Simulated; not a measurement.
**Response to strain in ZnSiP2**

Take ZnSiP$_{2}$ in the chalcopyrite structure (space group I-42d, No. 122; a = 5.306 Å, c = 10.380 Å) as the base.

Strains are applied to the cell and any free atomic positions relax.

Method: LDA (plane waves to 420 eV, PAW, no spin-orbit coupling).

Notes on the quantities. pressure: mean of the normal stresses, compression positive.

```csv
isotropic strain (%),pressure (GPa)
-3,10.9
-2.25,7.8
-1.5,4.9
-0.75,?
0,0.0
```

Problem. Fit P = P₀ − Bδ + Cδ² with δ = (1 + ε)³ − 1 to the rows shown and predict the withheld row.

Solution. Least squares on the printed values gives P₀ = 0.0 GPa, B = 96.4 GPa (at held cell shape), C = 326 GPa (largest residual 0.0 GPa); this predicts 2.3 GPa, and the run gives 2.3 GPa, in agreement.

Stability against distortions was not tested.

The program is a code for electronic structure.
